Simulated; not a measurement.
The reference is LaCoO₃ (10 atoms a cell; a model orthorhombic Imma structure, not the rhombohedral phase of the real material; run as a ferromagnetic metal).

```yaml
crystal:
  lattice:
    - [4.61656, -2.71131, 0.00000]
    - [4.61656, 2.71131, 0.00000]
    - [-3.07236, 0.00000, 4.35104]
  atoms:
    - { symbol: La, position: [0.24680, 0.75320, 0.75000] }
    - { symbol: La, position: [0.75320, 0.24680, 0.25000] }
    - { symbol: Co, position: [0.00000, 0.50000, 0.00000] }
    - { symbol: Co, position: [0.50000, 0.00000, 0.50000] }
    - { symbol: O, position: [0.31219, 0.68781, 0.25000] }
    - { symbol: O, position: [0.68781, 0.31219, 0.75000] }
    - { symbol: O, position: [0.21605, 0.21619, 0.71605] }
    - { symbol: O, position: [0.78395, 0.78381, 0.28395] }
    - { symbol: O, position: [0.78381, 0.78395, 0.78395] }
    - { symbol: O, position: [0.21619, 0.21605, 0.21605] }
```

Cartesian axes are those of the cell as printed.

Method: PBEsol, without spin-orbit coupling.

Now apply this change: every lattice vector is shortened by 1.25 %; the atoms relax in the strained cell.

Problem. Predict the stress tensor and what it implies for the stiffness.

Solution. Stress of the strained cell less that of the base (GPa, compression positive):
```
    7.5     0.0    -0.2
    0.0     8.0     0.0
   -0.2     0.0     7.6
```

With tension positive, B = −ΔP/(ΔV/V₀) with ΔV/V₀ = -0.0370 gives secant stiffness values (nonlinear terms included at this strain): B (at held cell shape, above the free-shape value) ≈ 210 GPa.

As a check, the harmonic strain energy ½ V₀ σ:ε is 9.8 meV/atom; the computed energy rise is 9.4 meV/atom.

The k-mesh was thinned below the usual density for a cell of low symmetry. Relaxations keep the symmetry of their start, so a distortion to a lower symmetry or another phase is not found. No Hubbard U is applied, and the spin state is the run's own (a ferromagnetic metal); real LaCoO₃ is a non-magnetic, low-spin insulator at low temperature, so its stiffness may differ.
